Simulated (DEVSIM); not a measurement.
Device: Pd/Ta2O5/p-InP capacitor, at 250 K.

Layer 1 from the left is Ta2O5, thickness (nm) 3.40. Layer 2 from the left is InP, thickness (nm) 2700, Na (cm⁻³) 5.5e16.

Metal gate on the left, work function 5.2 eV. Fixed charge at the semiconductor interface -2.3e11 cm⁻² (in units of +e); no interface traps.

This is a model device: material constants are rounded textbook-type values typed into the input, and sizes, dopings and lifetimes were drawn at random. Values at 300 K; Nc and Nv go as T^1.5, mobilities as T to minus their exponent, the gap by Varshni's rule with the affinity fixed.

Ta2O5: gap (eV) 4.4, affinity (eV) 3.3, permittivity 24. InP: gap (eV) 1.344, affinity (eV) 4.38, permittivity 12.5, Nc (cm⁻³) 5.7e17, Nv (cm⁻³) 1.1e19, Varshni α (eV/K) 0.000363, Varshni β (K) 162.

Model (solved in DEVSIM): 1D Poisson equation in equilibrium, Boltzmann statistics, complete ionisation; no quantum confinement or tunnelling. Metal contacts follow the ideal Schottky-Mott rule: no Fermi-level pinning, no interface dipoles.

What does the simulation give for the minimum of the low-frequency capacitance, the flat-band voltage?

minimum of the low-frequency capacitance 0.0670 μF/cm²; flat-band voltage -0.43 V.
